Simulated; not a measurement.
**Response to strain in GaSe**

Consider GaSe in the beta-GaS type structure (space group P6_3/mmc, No. 194; a = 3.7690 Å, c = 15.9597 Å; layered, stacked along the Cartesian z axis). Axes: x lies along a and z along c of the hexagonal cell.

Strains are applied to the cell and any free atomic positions relax; under biaxial strain the out-of-plane vector relaxes too; under stress the whole cell relaxes.

Level of theory: PBE-D3(BJ), no spin-orbit coupling.

Candidates:
(a) biaxial strain +0.48 %, plane normal [001], relaxed out of plane
(b) uniaxial strain ε_yy = +4.11 %
(c) uniaxial strain ε_yy = +5.94 %
(d) biaxial strain +0.69 %, plane normal [001], relaxed out of plane
(e) uniaxial stress, 5 GPa compression along x

Base values:

```
Property   Result
--------  -------
Band gap  0.87 eV
```

Order them by band gap, lowest first.

(c) uniaxial strain ε_yy = +5.94 % (0.31 eV), (b) uniaxial strain ε_yy = +4.11 % (0.47 eV), (d) biaxial strain +0.69 %, plane normal [001], relaxed out of plane (0.71 eV), (a) biaxial strain +0.48 %, plane normal [001], relaxed out of plane (0.76 eV), (e) uniaxial stress, 5 GPa compression along x (1.08 eV)

Stability under load was not tested beyond the relaxation.
